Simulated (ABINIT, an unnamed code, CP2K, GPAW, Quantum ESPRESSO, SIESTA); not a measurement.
**GaSb (F-43m, 2 atoms in the cell) computed with different codes at matched settings**

Self-consistent single point.

```
GaSb
1.0
    0.00000     3.05572     3.05572
    3.05572     0.00000     3.05572
    3.05572     3.05572     0.00000
Ga Sb
1 1
Cartesian
  0.00000   0.00000   0.00000
  4.58358   4.58358   4.58358
```

Shared settings, as the unnamed code writes them: kpoints.mp_grid.grid = 9 9 9; scf.occupations.method = gaussian; scf.occupations.width = 0.0073 Ry. Potentials and cutoffs stand in the table.

```
code                                                                                                                                 model  pressure (GPa)       cutoff
----------------  ------------------------------------------------------------------------------------------------------------------------  --------------  -----------
GPAW                                                                         LDA (Perdew-Wang 92), GPAW PAW datasets LDA (gpaw-data 1.0.1)           -1.70       550 eV
unnamed                                                                                                LDA (PW92), PAW files made with PBE           -1.60      30.9 Ry
Quantum ESPRESSO                                                                            LDA (PZ), PSlibrary PAW (LDA) pseudopotentials           -1.65        70 Ry
SIESTA            LDA PW92, numerical atomic orbitals DZP, PseudoDojo LDA standard norm-conserving potentials (rewritten from UPF to PSML)           -1.02  grid 400 Ry
ABINIT                                                     LDA (PW92), norm-conserving pseudopotentials (PseudoDojo nc-sr-04 LDA standard)           -1.63        84 Ry
CP2K                                                  LDA (Pade form), GPW, DZVP-MOLOPT-SR-GTH basis, GTH-PADE potentials (GTH_POTENTIALS)           -1.37  grid 600 Ry
```

No clean gap comes from GPAW, the unnamed code, Quantum ESPRESSO, SIESTA, ABINIT and CP2K: levels at the Fermi energy touch, overlap or are partly filled at this smearing.

On the unnamed code's run: spin-orbit coupling is off.

The spread over the programs that give each value: pressure within 0.68 GPa.

SIESTA and CP2K use small atom-centred bases, whose incompleteness enters pressures, forces and empty levels differently from a plane-wave cutoff. The unnamed code's pressure is given at a fixed set of plane waves, as the other plane-wave codes print theirs. The same LDA comes in different parametrisations, which differ slightly.

The starting cell comes from a database of computed structures (which also holds hypothetical and non-ambient phases and stackings), without a prior relaxation at this level. Its lattice was rescaled by a random factor within 2.5 % of one.

Left out of this page: Elk (not drawn, or without a comparable value); FLEUR (with a known weakness of the program).

Keys are those of the unnamed code.
